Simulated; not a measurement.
System: O vacancy in Nb2O5 (C2/c) (charge state +2). Calculation: PBE, PAW (plane waves to 420 eV).

112-site cell at the relaxed PBE lattice, the Γ point alone, smearing 0.01 eV, spin-restricted, no finite-size correction. Energies are static. The charge state is imposed; whether it is stable for some Fermi level was not computed. Forms of the defect that were not tried may lie lower. The start lies 0.56 eV above the lowest site run (PBE).

Barriers: single points on a 2×2×2 k-point mesh shifted by half a step at the bands' geometries.

The step: a nearby O atom hops onto the vacant site. Atoms about the jump, Cartesian Å from the middle of the jump, before and after:

```json
[
 {"atom": "O1", "x0": "0.74", "y0": "-0.90", "z0": "-0.71", "x1": "-0.74", "y1": "0.90", "z1": "0.71"},
 {"atom": "Nb2", "x0": "1.28", "y0": "-0.16", "z0": "1.35", "x1": "1.09", "y1": "0.03", "z1": "1.51"},
 {"atom": "Nb3", "x0": "-1.09", "y0": "-0.03", "z0": "-1.51", "x1": "-1.28", "y1": "0.16", "z1": "-1.35"},
 {"atom": "O4", "x0": "-1.69", "y0": "-1.24", "z0": "0.00", "x1": "-1.48", "y1": "-1.42", "z1": "-0.11"},
 {"atom": "O5", "x0": "1.48", "y0": "1.42", "z0": "0.11", "x1": "1.69", "y1": "1.24", "z1": "0.00"},
 {"atom": "O6", "x0": "-0.12", "y0": "1.53", "z0": "-2.07", "x1": "-0.12", "y1": "1.56", "z1": "-2.03"},
 {"atom": "O7", "x0": "0.12", "y0": "-1.56", "z0": "2.03", "x1": "0.12", "y1": "-1.53", "z1": "2.07"}
]
```

Problem. Predict the transition state.

Solution. 
| atom | x | y | z |
|---|---|---|---|
| O1 | 0.00 | 0.00 | 0.00 |
| Nb2 | 1.22 | -0.13 | 1.45 |
| Nb3 | -1.21 | 0.13 | -1.45 |
| O4 | -1.86 | -1.51 | -0.18 |
| O5 | 1.87 | 1.52 | 0.17 |
| O6 | -0.08 | 1.60 | -2.07 |
| O7 | 0.09 | -1.60 | 2.07 |
It lies 0.55 eV above the start and 0.55 eV above the end. The saddle point's order was not checked, and it lies on a symmetry element of the cell, where a band can be held.
